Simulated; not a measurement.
CdSe, element substitutions

The reference is CdSe in the zinc blende structure (space group F-43m, No. 216; a = 6.133 Å).

Each row replaces one element on all its sites; cell and atoms are relaxed.

The values are results of r2SCAN (PAW, scalar-relativistic without spin-orbit coupling), not measurements.

| variant | band gap | density |
|---|---|---|
| base | 1.04 eV | 5.51 g/cm³ |
| Se → Br | zero | 4.12 g/cm³ |
| Cd → Zn | 1.87 eV | 5.27 g/cm³ |
| Se → Pb | zero | … |

Some entries are withheld; estimate them.


- Se → Pb, density: 7.14 g/cm³

Whether these cells are dynamically stable was not tested. As relaxed here, CdBr and CdPb are hypothetical phases, not in the database extracts checked. All final runs are without spin polarisation. An odd electron count without spin: CdBr.
